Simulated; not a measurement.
B20 (FeSi-type) SiOs, treated with PBE-D4 (plane waves, PAW).

Run with plane-wave cutoff 500 eV, no spin polarisation, scalar-relativistic PAW data made under PBE.

Computed at the level's own relaxed cell.

Task: What does this level give for the equilibrium volume per atom and lattice parameter a?

Result: 
- equilibrium volume per atom: 13.34 Å³/atom
- lattice parameter a: 4.744 Å

Spin–orbit coupling is not included.

Computed values are for the static lattice.

Cost on a shared machine: roughly 50 core-seconds.
